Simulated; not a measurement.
**H on the 1x1 (0001) surface of hexagonal WC (cut with top plane W), one in a 2x2 cell, started at the site 'hollow W-W-W'**

Host crystal: hexagonal WC, a metal or without a clear band gap (PBE).

Method: PBE (plane waves to 420 eV, PAW).

Set-up: 29 atoms, 8.4 Å thick at the start under the adsorbate (thin: gaps and levels are the slab's own); mesh 6x6x1; 0.1 eV smearing; dipole correction on; 12 atoms held, the rest relaxed; start symmetry kept, larger cells not searched; no spin, no spin-orbit, no U, no dispersion correction. At the end it is bonded to 3 W. In PBE it is, or lies within 0.03 eV of, the lowest of the starts that converged.

- adsorption energy against ½ H2(g) = -0.89 eV
- work function of the top face = 4.55 eV
- change of the work function = -0.35 eV
- change of the step from the bottom to the top vacuum level, against the clean slab = -0.33 eV
- energy released by relaxation = 0.036 eV
- height of the binding atom over the mean of the host atoms within 0.3 Å of the top one = 0.963 Å
- nearest host atoms of the binding atom = W at 1.97 Å, W at 1.97 Å, W at 1.97 Å
- largest move of a host atom = 0.03 Å
- cost = around 4 core-minutes (rough)

A negative adsorption energy means that the adsorbate is more stable on the surface than in its reference.
